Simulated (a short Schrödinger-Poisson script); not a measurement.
Structure: gated Al0.25Ga0.75N/GaN polarisation-induced gas, at 300 K.

```
layer       material  thickness (nm)  Na (cm⁻³)
-----  -------------  --------------  ---------
1      Al0.25Ga0.75N              10          -
2                GaN            6000       7e14
```

Constants are typed, rounded textbook-type inputs, not results; the design itself was drawn at random and stands for no fabricated device. Al0.25Ga0.75N: permittivity 9.35, conduction-band edge (eV) 0.336, gap (eV) 3.91, electron mass (mₑ) 0.23, Nv at 300 K (cm⁻³) 4.6e19. GaN: permittivity 9.5, conduction-band edge (eV) 0, gap (eV) 3.43, Nv at 300 K (cm⁻³) 4.6e19.

Channel valleys (confinement mass, in-plane density-of-states mass, number): Γ 0.2, 0.2, 1. At the gate the conduction-band edge of layer 1 lies 1.17 eV − eVg above the Fermi level of the channel; the field vanishes at the back. Sheet of polarisation charge: +1.2e13 e/cm² at 10 nm from the gate. The barrier under the gate holds no holes. Gaps are held at their typed values at every temperature. Mesh 0.08 nm at interfaces.

From a short Schrödinger-Poisson script (our own, NumPy): 1D Poisson equation in equilibrium, electrons quantum, Hartree (BenDaniel-Duke, 40 states a valley, the channel's in-plane mass for all, wave functions free to enter the barrier), parabolic valleys, classical holes, full ionisation, no traps, pinning or gate leakage.

The same stack at other levels of the model or other numerical settings:

```csv
run,sheet density of all electrons at Vg = 0.5 V (cm⁻²),sheet density of all electrons at Vg = -1 V (cm⁻²),capacitance at Vg = 0.5 V (μF/cm²),centroid of the channel electrons at Vg = 0.5 V (nm),rough cost against the base
base,8.60e12,1.84e12,0.760,2.33,about 1
"electrons treated as classical, Boltzmann",9.41e12,2.08e12,0.802,1.05,0.03
"electrons treated as classical, Fermi-Dirac",8.65e12,1.98e12,0.731,2.00,0.1
"electrons treated as quantum, Hartree plus LDA exchange-correlation",8.80e12,1.94e12,0.766,2.09,2
mesh six times as coarse,8.60e12,1.84e12,0.760,2.25,0.3
one subband a valley,8.54e12,1.81e12,0.754,1.64,0.5
```

The classical rows ignore confinement, and Boltzmann statistics overrate the density once the band edge passes the Fermi level.
